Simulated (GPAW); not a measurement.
A self-consistent single point of LiI (Fm-3m, 2 atoms in the cell) with GPAW.

Computed with r2SCAN, GPAW PAW datasets PBE (gpaw-data 1.0.1) (plane waves; GPAW).

```yaml
crystal:
  lattice:
    - [0.00000, 2.93941, 2.93941]
    - [2.93941, 0.00000, 2.93941]
    - [2.93941, 2.93941, 0.00000]
  atoms:
    - { symbol: Li, position: [0.00000, 0.00000, 0.00000] }
    - { symbol: I, position: [0.50000, 0.50000, 0.50000] }
```

Reference input (self-consistent single point, DFT PBE, plane waves, GPAW PAW datasets PBE (gpaw-data 1.0.1)): mode = pw; ecut = 600 eV; xc = PBE; kpts = 5 5 5; mesh shift (steps) = 0 0 0; occupations.name = fermi-dirac; occupations.width = 0 eV; nbands = -4; convergence.density = 1e-05 e/electron; convergence.bands = -2; symmetry.symmorphic = false; symmetry.tolerance = 0.0005. This run's input differs from it in these lines:

```diff
@@ -13,3 +13,3 @@
 calc = GPAW(mode={'name': 'pw', 'ecut': 600},
-            xc='PBE',
+            xc='MGGA_X_R2SCAN+MGGA_C_R2SCAN',
             kpts=(5, 5, 5),
```

Output, abridged:

```
     iter     time        total  log10-change:
                         energy   eigst   dens
iter:   1 --:--:--   -23.173701   +0.25
iter:   2 --:--:--   -21.959369   -0.54  -1.38
iter:   3 --:--:--   -21.958380   -1.64  -1.27
iter:   4 --:--:--   -21.994550   -1.97  -1.23
iter:   5 --:--:--   -22.001290   -2.54  -1.79
iter:   6 --:--:--   -21.996458   -3.41  -1.78
iter:   7 --:--:--   -21.996693   -4.21  -2.19
iter:   8 --:--:--   -21.996782c  -4.98  -2.53
iter:   9 --:--:--   -21.996804c  -5.27  -2.76
iter:  10 --:--:--   -21.996803c  -6.34  -3.50
iter:  11 --:--:--   -21.996804c  -1.39  -3.74
iter:  12 --:--:--   -21.996804c  -3.72  -4.15
iter:  13 --:--:--   -21.996804c  -5.38  -4.00
iter:  14 --:--:--   -21.996804c  -6.75  -4.62
iter:  15 --:--:--   -21.996804c  -7.89c -4.70
iter:  16 --:--:--   -21.996804c  -8.99c -5.30c
Converged after 16 iterations.

Dipole moment: (-0.000000, -0.000000, -0.000000) |e|*Ang

Energy contributions relative to reference atoms: (reference = -193743.583487)

Kinetic:         +3.345574
Potential:       -2.872957
External:        +0.000000
XC:             -22.156229
Entropy (-ST):   +0.000000
Local:           -0.313192
SIC:             +0.000000
--------------------------
Free energy:    -21.996804
Extrapolated:   -21.996804

Showing only first 2 kpts
 Kpt  Band  Eigenvalues  Occupancy
  0     2      2.24539    2.00000
  0     3      2.24539    2.00000
  0     4      7.72401    0.00000
  0     5     13.20147    0.00000

  1     2      1.69561    2.00000
  1     3      1.69561    2.00000
  1     4      9.15867    0.00000
  1     5      9.86098    0.00000

Fermi level: 4.85801

Gap: 5.225 eV
Transition (v -> c):
   [... lines left out ...]
Direct/indirect transitions are different
Direct gap: 5.479 eV
Transition at: (s=0, k=0, n=3, [0.00, 0.00, 0.00])
Energy (eV): -21.996804

Forces in eV/Ang:
  0 Li    0.00000   -0.00000   -0.00000
  1 I     0.00000    0.00000    0.00000

Stress tensor:
    -0.012483     0.000000    -0.000000
     0.000000    -0.012483    -0.000000
    -0.000000    -0.000000    -0.012483
Stress (GPa, Voigt): [-2. -2. -2. -0. -0.  0.]
```

The run converged in 16 iterations. GPAW prints stress with tension positive. Against the reference run the pressure goes from 1.76 to 2.00 GPa and the gap on the mesh goes from 4.561 to 5.225 eV.

The starting cell comes from a database of computed structures (which also holds hypothetical and non-ambient phases and stackings), without a prior relaxation at this level. Its lattice was rescaled by a random factor within 2.5 % of one. Spin-orbit coupling is off.
